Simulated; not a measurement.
The parent structure is BN (space group P6_3/mmc, No. 194; a = 2.512 Å, c = 8.496 Å; layered, stacked along the Cartesian z axis).

The change: hole doping at 2.0×10^21 cm⁻³ (0.0929 per cell), with a uniform compensating background at fixed cell and a 300 K Fermi–Dirac width.

Calculations: plane-wave PAW DFT at the PBE level (unnamed code 420 eV), no spin-orbit coupling.

Base, band edges from the VBM (valence, conduction): K 0.00, 4.67; H 0.00, 4.66; M -0.80, 4.60; L -0.90, 4.77; A -1.35, 5.59; Γ -1.35, 4.36 eV.

Question: Give the band edges at the high-symmetry points of the new zone, measured from its valence-band maximum.

Answer: 
```csv
point,valence edge (eV),conduction edge (eV)
Γ,-1.35,4.56
M,-0.78,4.70
K,0.00,4.76
A,-1.35,5.76
L,-0.88,4.86
H,0.00,4.75
```

The gap is 4.56 eV, indirect, H → Γ.

Charged cell with a jellium background: band edges are those of the host's band count, energies are not comparable with the neutral cell, and many-body gap narrowing is missing. Stability against distortions was not tested. No dispersion term is included, though the crystal is made of layers, chains or molecules, so its spacings can come out too wide.
